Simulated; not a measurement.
Consider a 64-atom cell of (Al,Ti)N started in the rock salt structure, site fractions Al 0.125, Ti 0.875, short-range order -0.05 among the nearest mixed sites of the first mixed sublattice (0 is random, a negative value favours unlike neighbours), space group Cc at the end. Its start:

```
CELL_PARAMETERS angstrom
      8.45885    -0.00021    -0.00002
     -0.00021     8.45856     0.00021
     -0.00002     0.00021     8.45885
ATOMIC_POSITIONS crystal
  Ti 0.50030 0.00059 0.99913
  Ti 0.74828 0.25085 0.00105
  Ti 0.75002 0.00064 0.25072
  Al 0.99983 0.00154 0.99814
  Ti 0.25182 0.25006 0.00012
  Ti 0.50077 0.49925 0.99821
  Ti 0.75014 0.74920 0.99934
  Ti 0.24991 0.00140 0.25067
  Ti 0.50067 0.24852 0.25015
  Ti 0.75124 0.49945 0.25004
  Ti 0.49997 0.00085 0.50082
  Ti 0.74932 0.24999 0.49919
  Ti 0.74818 0.99903 0.74921
  Ti 0.99933 0.50140 0.00009
  Ti 0.24988 0.75006 0.99818
  Ti 0.99942 0.25017 0.25143
  Al 0.25186 0.50154 0.25017
  Al 0.49852 0.74831 0.25020
  Ti 0.99996 0.99944 0.49876
  Ti 0.25066 0.24920 0.49986
  Ti 0.50079 0.49903 0.50182
  Ti 0.75081 0.74999 0.50068
  Ti 0.25179 0.99925 0.74923
  Ti 0.50009 0.24986 0.74994
  Ti 0.74918 0.50085 0.75003
  Ti 0.99857 0.75017 0.25058
  Ti 0.99928 0.50064 0.49998
  Ti 0.24895 0.75085 0.50172
  Al 0.99980 0.24831 0.75148
  Ti 0.25087 0.50059 0.74970
  Ti 0.50006 0.74986 0.74991
  Ti 0.99985 0.74852 0.74933
  N  0.74993 0.25036 0.25001
  N  0.00698 0.50016 0.24968
  N  0.00002 0.24944 0.50661
  N  0.25015 0.25690 0.24988
  N  0.49478 0.50503 0.24993
  N  0.74339 0.74944 0.24998
  N  0.00032 0.00016 0.24302
  N  0.49997 0.25005 0.50025
  N  0.75005 0.50006 0.49946
  N  0.99999 0.75036 0.50007
  N  0.75603 0.25001 0.75005
  N  0.00043 0.49330 0.75045
  N  0.99997 0.24478 0.99499
  N  0.25501 0.74478 0.25003
  N  0.49955 0.99330 0.24957
  N  0.24998 0.50004 0.49361
  N  0.49995 0.75001 0.49397
  N  0.75054 0.00006 0.49995
  N  0.24387 0.25050 0.75005
  N  0.49965 0.49990 0.75014
  N  0.74975 0.75005 0.75003
  N  0.00007 0.00503 0.75522
  N  0.49988 0.24972 0.99984
  N  0.75026 0.50002 0.00045
  N  0.00012 0.75690 0.99985
  N  0.24955 0.00002 0.49974
  N  0.25016 0.74972 0.75012
  N  0.49986 0.99990 0.75035
  N  0.24968 0.50005 0.00639
  N  0.49995 0.75050 0.00613
  N  0.75639 0.00004 0.00002
  N  0.24361 0.00005 0.00032
```

The mixing enthalpy is taken against the end members in the rock salt type (which need not be the stable form of AlN), relaxed in the same cell and mesh.

Level of theory: PBE (plane waves to 420 eV, PAW). No spin–orbit coupling; the runs are not spin-polarised. Its k-point mesh 3×3×3, Fermi–Dirac width 0.05 eV.

| end member | weight | volume per atom (Å³) |
|---|---|---|
| AlN | 0.125 | 8.43 |
| TiN | 0.875 | 9.59 |

Question: Predict the alloy's volume, bond lengths and mixing enthalpy.

Answer: The volume per atom is 9.47 Å³, the N–Ti bonds (within 1.22 times the sum of covalent radii) is 2.126 Å on average, from 2.075 to 2.192 (168) and the Al–N bonds (within 1.22 times the sum of covalent radii) is 2.048 Å on average, from 2.026 to 2.069 (24). The mixing enthalpy per site of the mixed sublattice is 62 meV. The departure of the mean lattice parameter from Vegard's line comes out as under 0.15 %, so the line is a close guide here.
